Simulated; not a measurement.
Cell and atoms of molten Si18Na6K6O42: The frame is taken from the liquid, at a set temperature of 1700 K (mean kinetic temperature of the stretch 1743 K), run with the CHGNet potential and a short-range wall. O atoms were pushed apart under 1.9 Å during the dynamics, to hinder bonds among them. The volume is set by the preparation, not predicted. It is a model cell: composition and starting density were chosen by hand, and all elements were melted together. The stretch lasted under a few ps.

```yaml
crystal:
  lattice:
    - [10.32409, 0.00000, 0.00000]
    - [0.00000, 10.32409, 0.00000]
    - [0.00000, 0.00000, 10.32409]
  atoms:
    - { symbol: Si, position: [0.28562, 0.20581, 0.54083] }
    - { symbol: Si, position: [0.78031, 0.24431, 0.07236] }
    - { symbol: Si, position: [0.05901, 0.02777, 0.49564] }
    - { symbol: Si, position: [0.60594, 0.01566, 0.02285] }
    - { symbol: Si, position: [0.82317, 0.62789, 0.62418] }
    - { symbol: Si, position: [0.93942, 0.18764, 0.26203] }
    - { symbol: Si, position: [0.12155, 0.10148, 0.04535] }
    - { symbol: Si, position: [0.58010, 0.28489, 0.89741] }
    - { symbol: Si, position: [0.41668, 0.36562, 0.66078] }
    - { symbol: Si, position: [0.11857, 0.44613, 0.21103] }
    - { symbol: Si, position: [0.60125, 0.74532, 0.43316] }
    - { symbol: Si, position: [0.75276, 0.64387, 0.20464] }
    - { symbol: Si, position: [0.71540, 0.36544, 0.66125] }
    - { symbol: Si, position: [0.05409, 0.36850, 0.96153] }
    - { symbol: Si, position: [0.37006, 0.70311, 0.64877] }
    - { symbol: Si, position: [0.93495, 0.62297, 0.35415] }
    - { symbol: Si, position: [0.27793, 0.03658, 0.30397] }
    - { symbol: Si, position: [0.52719, 0.99237, 0.30803] }
    - { symbol: Na, position: [0.08698, 0.51218, 0.62335] }
    - { symbol: Na, position: [0.70503, 0.12523, 0.48722] }
    - { symbol: Na, position: [0.05447, 0.85367, 0.78953] }
    - { symbol: Na, position: [0.83836, 0.53641, 0.89249] }
    - { symbol: Na, position: [0.33932, 0.29789, 0.01836] }
    - { symbol: Na, position: [0.62089, 0.88341, 0.70088] }
    - { symbol: K, position: [0.83569, 0.84416, 0.00478] }
    - { symbol: K, position: [0.90629, 0.10490, 0.75597] }
    - { symbol: K, position: [0.32079, 0.95956, 0.79098] }
    - { symbol: K, position: [0.43106, 0.64945, 0.09126] }
    - { symbol: K, position: [0.29190, 0.69779, 0.33949] }
    - { symbol: K, position: [0.49555, 0.38521, 0.33751] }
    - { symbol: O, position: [0.95021, 0.61547, 0.51487] }
    - { symbol: O, position: [0.14575, 0.23615, 0.99583] }
    - { symbol: O, position: [0.60467, 0.89665, 0.94616] }
    - { symbol: O, position: [0.83429, 0.50865, 0.28623] }
    - { symbol: O, position: [0.07718, 0.58590, 0.30162] }
    - { symbol: O, position: [0.15691, 0.13334, 0.58821] }
    - { symbol: O, position: [0.87864, 0.73763, 0.26156] }
    - { symbol: O, position: [0.99784, 0.06601, 0.14725] }
    - { symbol: O, position: [0.14249, 0.99914, 0.36409] }
    - { symbol: O, position: [0.69522, 0.65951, 0.06768] }
    - { symbol: O, position: [0.28583, 0.35720, 0.54884] }
    - { symbol: O, position: [0.45631, 0.73086, 0.50349] }
    - { symbol: O, position: [0.82161, 0.28708, 0.57857] }
    - { symbol: O, position: [0.76988, 0.50250, 0.70519] }
    - { symbol: O, position: [0.75505, 0.10614, 0.01341] }
    - { symbol: O, position: [0.56994, 0.13583, 0.35418] }
    - { symbol: O, position: [0.23560, 0.09323, 0.16162] }
    - { symbol: O, position: [0.45671, 0.69256, 0.78701] }
    - { symbol: O, position: [0.86665, 0.71564, 0.74874] }
    - { symbol: O, position: [0.57688, 0.37175, 0.59740] }
    - { symbol: O, position: [0.61648, 0.90571, 0.40498] }
    - { symbol: O, position: [0.91467, 0.30182, 0.99269] }
    - { symbol: O, position: [0.05665, 0.47278, 0.06201] }
    - { symbol: O, position: [0.28004, 0.44592, 0.21576] }
    - { symbol: O, position: [0.50236, 0.13185, 0.97177] }
    - { symbol: O, position: [0.78488, 0.25810, 0.23180] }
    - { symbol: O, position: [0.93732, 0.09796, 0.39250] }
    - { symbol: O, position: [0.07242, 0.43041, 0.82288] }
    - { symbol: O, position: [0.71050, 0.70583, 0.55108] }
    - { symbol: O, position: [0.69242, 0.26651, 0.79024] }
    - { symbol: O, position: [0.11535, 0.00577, 0.91662] }
    - { symbol: O, position: [0.65626, 0.33683, 0.02913] }
    - { symbol: O, position: [0.46053, 0.35446, 0.82489] }
    - { symbol: O, position: [0.40538, 0.18842, 0.66318] }
    - { symbol: O, position: [0.59109, 0.94653, 0.17407] }
    - { symbol: O, position: [0.37132, 0.53683, 0.66694] }
    - { symbol: O, position: [0.61250, 0.65992, 0.30429] }
    - { symbol: O, position: [0.30807, 0.16079, 0.39168] }
    - { symbol: O, position: [0.04919, 0.30174, 0.26429] }
    - { symbol: O, position: [0.95846, 0.93548, 0.58171] }
    - { symbol: O, position: [0.23270, 0.76113, 0.62216] }
    - { symbol: O, position: [0.37505, 0.91547, 0.27756] }
```

Level of theory: PBE, scalar-relativistic without spin-orbit coupling (plane waves to 420 eV, PAW). Sampling: the zone centre alone; Fermi-Dirac width 0.1 eV; no spin polarisation.

### Question
What static pressure (without the ions' kinetic part) does the frame have on this sampling and cutoff?

### Answer
1.10 GPa

### Question
Which atoms bear the largest forces, and how large is the r.m.s. force component?

### Answer
O53 (8.20 eV/Å along [0.19, 0.59, 0.78]), Si7 (7.64 eV/Å along [-0.18, -0.95, 0.26]), Si14 (7.34 eV/Å along [-0.02, -0.58, -0.81]), O32 (7.01 eV/Å along [0.07, 0.95, -0.31]), O33 (6.61 eV/Å along [0.06, -0.64, -0.77]), Si15 (6.41 eV/Å along [0.47, -0.75, 0.47]), Si4 (5.90 eV/Å along [-0.01, 0.78, 0.63]), Si13 (4.86 eV/Å along [0.47, -0.81, -0.34]). The r.m.s. component is 1.93 eV/Å.
